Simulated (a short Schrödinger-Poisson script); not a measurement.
Structure: MOS inversion layer, ZrO2 on p-type Si(100), at 300 K.

From the gate side: 4.9 nm ZrO2; 1900 nm Si, acceptors 5e16 cm⁻³.

The device is made up for the run: typed textbook-type constants, with dimensions and the other settings drawn at random. ZrO2: permittivity 25, conduction-band edge (eV) 1.45, gap (eV) 5.7, electron mass (mₑ) 0.3. Si: permittivity 11.7, conduction-band edge (eV) 0, gap (eV) 1.124, Nv at 300 K (cm⁻³) 3.1e19.

Channel valleys (confinement mass, in-plane density-of-states mass, number): Δ2 0.916, 0.19, 2; Δ4 0.19, 0.417, 4. At the gate the conduction-band edge of layer 1 lies 1.79 eV − eVg above the Fermi level of the channel; the field vanishes at the back. Gaps are held at their typed values at every temperature. Mesh 0.03 nm at interfaces.

Solved with a short Schrödinger-Poisson script written for these runs: 1D Poisson equation in equilibrium, electrons quantum, Hartree (BenDaniel-Duke, 12 states a valley, the channel's in-plane mass for all, wave functions ending at the dielectric), parabolic valleys, classical holes, full ionisation, no traps, pinning or gate leakage.

| Vg (V) | electrons (cm⁻²) | C (μF/cm²) | Δ2 E0 (meV from the Fermi level) | Δ4 E0 (meV from the Fermi level) |
|---|---|---|---|---|
| 0.2 | 5.08e9 | 0.101 | 204.8 | 231.8 |
| 0.25 | 3.00e10 | 0.230 | 158.1 | 185.9 |
| 0.3 | 1.40e11 | 0.651 | 116.6 | 146.3 |
| 0.35 | 4.21e11 | 1.22 | 85.5 | 118.5 |
| 0.4 | 8.66e11 | 1.65 | 63.4 | 100.9 |
| 0.45 | 1.43e12 | 1.96 | 46.8 | 89.3 |
| 0.5 | 2.07e12 | 2.18 | 33.7 | 81.1 |
| 0.55 | 2.78e12 | 2.34 | 22.7 | 74.9 |
| 0.6 | 3.53e12 | 2.47 | 13.3 | 70.1 |
| 0.65 | 4.32e12 | 2.58 | 5.0 | 66.1 |
| 0.7 | 5.13e12 | 2.66 | -2.6 | 62.8 |
| 0.75 | 5.98e12 | 2.73 | -9.6 | 59.9 |
| 0.8 | 6.84e12 | 2.79 | -16.1 | 57.3 |
| 0.85 | 7.71e12 | 2.84 | -22.3 | 55.0 |
| 0.9 | 8.60e12 | 2.88 | -28.2 | 52.8 |
| 0.95 | 9.51e12 | 2.91 | -33.9 | 50.8 |
| 1 | 1.04e13 | 2.95 | -39.4 | 48.9 |
| 1.05 | 1.13e13 | 2.98 | -44.8 | 47.1 |

Gate voltages with under 1e9 electrons/cm² are left out.

Task: At Vg = 1.05 V the lowest Δ2 subband lies at -44.8 meV from the Fermi level. How many electrons does it hold, and what share of all?

Result: The two-dimensional density of states is g m/(πħ²) = 1.59e11 cm⁻² meV⁻¹ (both spins), kT = 25.9 meV, so n = D kT ln(1 + exp(−E/kT)) = 7.78e12 cm⁻², 0.69 of the 1.13e13 cm⁻² in all.

Task: Compare the slope of the sheet density between 0.95 and 1.05 V with the geometric capacitance of the layers between gate and channel.

Result: q Δn/ΔV = 2.87 μF/cm²; ε0/Σ(t/ε) = 4.52 μF/cm². The ratio is 0.63: the channel acts as a further capacitance in series.
